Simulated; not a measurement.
# Pressure series in CsSnBr3

Take CsSnBr3 in the cubic perovskite structure (space group Pm-3m, No. 221; a = 5.7645 Å) as the base.

Cell and atoms are relaxed at each pressure.

Levels (PAW): PBEsol (420 eV, no spin-orbit coupling); r2SCAN (500 eV, spin-orbit coupling left out).

Band gaps by level, all at the geometries relaxed with PBEsol:

```csv
case,PBEsol,r2SCAN
base,0.22 eV,0.45 eV
pressure −2 GPa,0.80 eV,1.08 eV
pressure −1 GPa,0.49 eV,0.74 eV
pressure 3 GPa,zero,zero
pressure 7 GPa,zero,zero
pressure 15 GPa,zero,zero
pressure 50 GPa,zero,zero
pressure 100 GPa,zero,zero
```

Single points use the geometry relaxed with PBEsol. The mesh was chosen for an insulator and is coarse for the gapless case. Load acts through the strain it causes; cell and atoms are relaxed under it. Whether these cells are dynamically stable was not tested. Competing high-pressure phases were not computed. All final runs are without spin polarisation. Many cubic perovskites are stable only at high temperature; tilts and polar distortions were not tested. A zero or small gap of CsSnBr3 can be the functional's error rather than a property of the material.
